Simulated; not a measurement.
Relaxation of the atoms of a (001) slab of MgF2 (cut from a parent of space group no. 205; 12 atoms in the cell) at several settings

```xyz
12
Lattice="4.9412 0.0000 0.0000 0.0000 4.9412 0.0000 0.0000 0.0000 20.1108" Properties=species:S:1:pos:R:3 pbc="T T T"
Mg     0.0000     2.4706     8.8023
Mg     2.4706     2.4706    11.3085
Mg     2.4706     0.0000     8.8023
Mg     0.0000     0.0000    11.3085
F      1.6797     0.7909    10.5061
F      3.2615     4.1502    12.1108
F      0.7909     4.1502     8.0000
F      4.1502     0.7909     9.6046
F      4.1502     1.6797    12.1108
F      0.7909     3.2615    10.5061
F      3.2615     3.2615     9.6046
F      1.6797     1.6797     8.0000
```

Base: PBE run with an electronic-structure code. Its settings: basis.ecutwfc = 30.9 Ry; kpoints.mp_grid.grid = 5 5 1; hamiltonian.xc = pbe; hamiltonian.pseudopotentials = {kind: paw} (the program's default PAW files); scf.occupations.method = methfessel_paxton; scf.occupations.width = 0.0073 Ry; efield.axis = 3; efield.dipole_correction = true.

Each line gives the change from the base single point and the result:

- relax: default → atoms: largest force (vector length) 0.009 eV/Å; relaxation steps 6; free energy against the base single point -79.6 meV/atom.
- atoms moved at random; relax: default → atoms; relax.f_tol: default → 0.03 eV/Å: largest force (vector length) 0.024 eV/Å; relaxation steps 6; free energy against the base single point -79.6 meV/atom.
- atoms moved at random; scf.convergence.dr2_threshold: default (1e-07 eV) → 0.001 eV; relax: default → atoms; relax.f_tol: default → 0.03 eV/Å: largest force (vector length) 0.020 eV/Å; relaxation steps 6; free energy against the base single point -79.6 meV/atom.

The starting cell comes from a database of computed structures (which also holds hypothetical and non-ambient phases and stackings), without a prior relaxation at this level. The slab is cut from that crystal, and its faces are unrelaxed. Its lattice was rescaled in the plane by a random factor within 2.5 % of one. Spin polarisation is off, though cut faces can carry moments; a gap of a slab can lie between surface states. In the base run, forces exceed 1 eV/Å.

Keys are those of the program.
